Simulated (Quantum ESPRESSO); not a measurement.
Convergence series on Bi2Te3 (R-3m, 5 atoms in the cell)

```
Bi2Te3
1.0
    2.21105    -1.27655    10.76211
    0.00000     2.55310    10.76211
   -2.21105    -1.27655    10.76211
Bi Te
2 3
Cartesian
  0.00000   0.00000  19.47415
  0.00000   0.00000  12.81218
  0.00000   0.00000  25.28643
  0.00000   0.00000   6.99990
  0.00000   0.00000   0.00000
```

Computed with PBE, GBRV 1.5 ultrasoft (PBE) pseudopotentials (plane waves; Quantum ESPRESSO).

The starting cell comes from a database of computed structures (which also holds hypothetical and non-ambient phases and stackings), without a prior relaxation at this level. Its lattice was rescaled by a random factor within 2.5 % of one. Spin-orbit coupling is off.

Held fixed: occupations = smearing; smearing = gaussian; degauss = 0.00147 Ry; potentials = {Bi: bi_pbe_v1.uspp.F.UPF, Te: te_pbe_v1.uspp.F.UPF}; K_POINTS = automatic 5 5 5 0 0 0; conv_thr = 1e-10 Ry. Moved along with it: ecutrho.

ΔF is the free energy per atom less that of the last row (46 Ry).

```json
[
 {"ecutwfc": "16 Ry", "ΔF (meV/atom)": "194.4", "pressure (GPa)": "0.93", "largest force (eV/Å)": "0.127", "gap on the mesh (eV)": "0.599", "plane waves": "1349", "iterations": "13"},
 {"ecutwfc": "20 Ry", "ΔF (meV/atom)": "160.0", "pressure (GPa)": "-0.90", "largest force (eV/Å)": "0.134", "gap on the mesh (eV)": "0.598", "plane waves": "1878", "iterations": "12"},
 {"ecutwfc": "24 Ry", "ΔF (meV/atom)": "…", "pressure (GPa)": "-0.85", "largest force (eV/Å)": "0.134", "gap on the mesh (eV)": "0.601", "plane waves": "2480", "iterations": "13"},
 {"ecutwfc": "28 Ry", "ΔF (meV/atom)": "19.8", "pressure (GPa)": "0.27", "largest force (eV/Å)": "0.132", "gap on the mesh (eV)": "0.602", "plane waves": "3099", "iterations": "13"},
 {"ecutwfc": "32 Ry", "ΔF (meV/atom)": "…", "pressure (GPa)": "0.52", "largest force (eV/Å)": "0.133", "gap on the mesh (eV)": "0.602", "plane waves": "3799", "iterations": "14"},
 {"ecutwfc": "36 Ry", "ΔF (meV/atom)": "15.3", "pressure (GPa)": "0.30", "largest force (eV/Å)": "0.133", "gap on the mesh (eV)": "0.601", "plane waves": "4500", "iterations": "13"},
 {"ecutwfc": "40 Ry", "ΔF (meV/atom)": "7.0", "pressure (GPa)": "0.25", "largest force (eV/Å)": "0.133", "gap on the mesh (eV)": "0.602", "plane waves": "5300", "iterations": "13"},
 {"ecutwfc": "46 Ry", "ΔF (meV/atom)": "0.00", "pressure (GPa)": "0.44", "largest force (eV/Å)": "0.133", "gap on the mesh (eV)": "0.602", "plane waves": "6507", "iterations": "13"}
]
```

What belongs in the gaps?


- 24 Ry, ΔF (meV/atom): 61.0
- 32 Ry, ΔF (meV/atom): 18.3
